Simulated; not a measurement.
Defect migration in Ga2S3 (Cc): interstitial H, charge state +1. Level of theory: PBE, PAW (plane waves to 420 eV).

80-site cell at the relaxed PBE lattice, the Γ point alone, smearing 0.01 eV, spin-restricted, no finite-size correction. No zero-point or tunnelling terms. The charge state is imposed; whether it is stable for some Fermi level was not computed. Sites that were not tried may lie lower.

Barriers: single points on a 2×2×2 k-point mesh shifted by half a step at the bands' geometries.

Relaxed starting cell (atoms counted from 1):

```yaml
crystal:
  lattice:
    - [11.43881, 0.00000, 0.02021]
    - [0.00000, 13.10057, 0.00000]
    - [-7.38249, 0.00000, 12.19048]
  atoms:
    - { symbol: Ga, position: [0.79825, 0.03294, 0.18994] }
    - { symbol: Ga, position: [0.79675, 0.03148, 0.68853] }
    - { symbol: Ga, position: [0.79805, 0.53311, 0.19138] }
    - { symbol: Ga, position: [0.79104, 0.53394, 0.68551] }
    - { symbol: Ga, position: [0.79771, 0.46732, 0.44016] }
    - { symbol: Ga, position: [0.78337, 0.45751, 0.93599] }
    - { symbol: Ga, position: [0.79727, 0.96777, 0.43919] }
    - { symbol: Ga, position: [0.79633, 0.96643, 0.93815] }
    - { symbol: Ga, position: [0.95836, 0.29875, 0.18664] }
    - { symbol: Ga, position: [0.95836, 0.29873, 0.68787] }
    - { symbol: Ga, position: [0.95943, 0.80006, 0.18718] }
    - { symbol: Ga, position: [0.95930, 0.80125, 0.68357] }
    - { symbol: Ga, position: [0.95816, 0.20015, 0.43668] }
    - { symbol: Ga, position: [0.95960, 0.19571, 0.93484] }
    - { symbol: Ga, position: [0.95793, 0.70026, 0.43536] }
    - { symbol: Ga, position: [0.95662, 0.70973, 0.93092] }
    - { symbol: S, position: [0.66198, 0.45685, 0.24894] }
    - { symbol: S, position: [0.65727, 0.45634, 0.74611] }
    - { symbol: S, position: [0.66163, 0.95814, 0.24838] }
    - { symbol: S, position: [0.65984, 0.95770, 0.74783] }
    - { symbol: S, position: [0.66023, 0.04140, 0.49825] }
    - { symbol: S, position: [0.66175, 0.04027, 0.99853] }
    - { symbol: S, position: [0.65807, 0.54269, 0.49651] }
    - { symbol: S, position: [0.66077, 0.54236, 0.99826] }
    - { symbol: S, position: [0.83091, 0.20605, 0.24480] }
    - { symbol: S, position: [0.83043, 0.20441, 0.74431] }
    - { symbol: S, position: [0.83041, 0.70569, 0.24359] }
    - { symbol: S, position: [0.82970, 0.70617, 0.74196] }
    - { symbol: S, position: [0.83227, 0.29576, 0.49664] }
    - { symbol: S, position: [0.83076, 0.28954, 0.99389] }
    - { symbol: S, position: [0.83064, 0.79492, 0.49326] }
    - { symbol: S, position: [0.83079, 0.79147, 0.99411] }
    - { symbol: S, position: [0.99812, 0.04311, 0.01277] }
    - { symbol: S, position: [0.99751, 0.04655, 0.51291] }
    - { symbol: S, position: [0.99310, 0.54140, 0.00008] }
    - { symbol: S, position: [0.99746, 0.54577, 0.51040] }
    - { symbol: S, position: [0.99813, 0.45801, 0.25039] }
    - { symbol: S, position: [0.99403, 0.45649, 0.76146] }
    - { symbol: S, position: [0.99862, 0.95437, 0.26132] }
    - { symbol: S, position: [0.99734, 0.95269, 0.76391] }
    - { symbol: Ga, position: [0.29842, 0.28153, 0.19077] }
    - { symbol: Ga, position: [0.29636, 0.28258, 0.68840] }
    - { symbol: Ga, position: [0.30000, 0.78287, 0.19175] }
    - { symbol: Ga, position: [0.29772, 0.78305, 0.68858] }
    - { symbol: Ga, position: [0.29738, 0.21639, 0.43999] }
    - { symbol: Ga, position: [0.29956, 0.21671, 0.94017] }
    - { symbol: Ga, position: [0.29695, 0.71580, 0.43926] }
    - { symbol: Ga, position: [0.29890, 0.71725, 0.93789] }
    - { symbol: Ga, position: [0.45850, 0.04953, 0.18501] }
    - { symbol: Ga, position: [0.45687, 0.04987, 0.68484] }
    - { symbol: Ga, position: [0.45896, 0.54943, 0.18548] }
    - { symbol: Ga, position: [0.45388, 0.54984, 0.68370] }
    - { symbol: Ga, position: [0.45566, 0.44916, 0.43427] }
    - { symbol: Ga, position: [0.45541, 0.44961, 0.93361] }
    - { symbol: Ga, position: [0.45726, 0.94963, 0.43515] }
    - { symbol: Ga, position: [0.45752, 0.94987, 0.93438] }
    - { symbol: S, position: [0.16068, 0.20744, 0.24872] }
    - { symbol: S, position: [0.16092, 0.20890, 0.74929] }
    - { symbol: S, position: [0.15998, 0.70695, 0.24682] }
    - { symbol: S, position: [0.16073, 0.70784, 0.74739] }
    - { symbol: S, position: [0.15993, 0.29240, 0.49761] }
    - { symbol: S, position: [0.16081, 0.28929, 0.99904] }
    - { symbol: S, position: [0.16053, 0.79177, 0.49743] }
    - { symbol: S, position: [0.16351, 0.79126, 0.99928] }
    - { symbol: S, position: [0.33107, 0.45469, 0.24277] }
    - { symbol: S, position: [0.32836, 0.45513, 0.74280] }
    - { symbol: S, position: [0.33114, 0.95518, 0.24353] }
    - { symbol: S, position: [0.33008, 0.95509, 0.74319] }
    - { symbol: S, position: [0.33022, 0.04399, 0.49365] }
    - { symbol: S, position: [0.33158, 0.04457, 0.99353] }
    - { symbol: S, position: [0.32849, 0.54342, 0.49259] }
    - { symbol: S, position: [0.33130, 0.54516, 0.99356] }
    - { symbol: S, position: [0.49851, 0.29736, 0.01276] }
    - { symbol: S, position: [0.49724, 0.29555, 0.51054] }
    - { symbol: S, position: [0.49814, 0.79666, 0.01231] }
    - { symbol: S, position: [0.49658, 0.79480, 0.50948] }
    - { symbol: S, position: [0.49828, 0.20311, 0.26175] }
    - { symbol: S, position: [0.49629, 0.20353, 0.76170] }
    - { symbol: S, position: [0.49903, 0.70315, 0.26159] }
    - { symbol: S, position: [0.49726, 0.70315, 0.76072] }
    - { symbol: H, position: [0.00680, 0.50022, 0.91555] }
```
Cell charge +1.

End state 1 differs by these moves (Å; atoms that move under 0.08 Å are left out):

```csv
atom,element,Δx,Δy,Δz
4,Ga,-0.10,0.12,-0.02
6,Ga,0.11,0.10,0.05
10,Ga,0.02,-0.13,-0.05
16,Ga,-0.01,-0.12,0.06
35,S,0.08,-0.03,-0.04
37,S,-0.06,-0.05,0.10
38,S,0.08,0.04,-0.17
81,H,0.53,-0.70,-0.80
```

Predict the forward and backward barriers to end state 1 from PBE, PAW.

forward 0.14 eV, backward 0.12 eV; at the saddle point atom 81 has neighbours S at 1.60, S at 1.74 Å. The saddle point's order was not checked.

End state 2 differs by these moves (Å; atoms that move under 0.08 Å are left out):

| atom | element | Δx | Δy | Δz |
|---|---|---|---|---|
| 81 | H | -1.32 | 0.68 | 2.25 |

Estimate the forward and backward barriers to end state 2 that PBE, PAW returns for this input.

forward 0.52 eV, backward 0.49 eV; at the saddle point atom 81 has neighbours S at 1.36 Å. The saddle point's order was not checked.

End state 3 differs by these moves (Å; atoms that move under 0.08 Å are left out):

```tsv
atom	element	Δx	Δy	Δz
4	Ga	0.05	-0.03	0.09
6	Ga	0.11	0.15	0.03
14	Ga	-0.22	0.01	-0.11
16	Ga	0.00	-0.13	0.06
26	S	-0.03	0.00	-0.09
30	S	-0.05	0.09	-0.01
35	S	-0.02	0.04	0.13
37	S	-0.07	-0.05	0.12
38	S	0.03	-0.10	0.06
41	Ga	0.01	0.09	0.22
46	Ga	0.14	-0.06	-0.09
62	S	-0.02	-0.18	0.03
65	S	-0.01	0.07	0.03
74	S	0.04	-0.02	-0.08
77	S	0.08	0.04	-0.08
81	H	1.05	-1.70	0.46
```

Estimate the forward and backward barriers to end state 3 that PBE, PAW returns for this input.

forward 0.87 eV, backward 0.30 eV; at the saddle point atom 81 has neighbours S at 1.63, S at 1.79 Å. The saddle point's order was not checked.
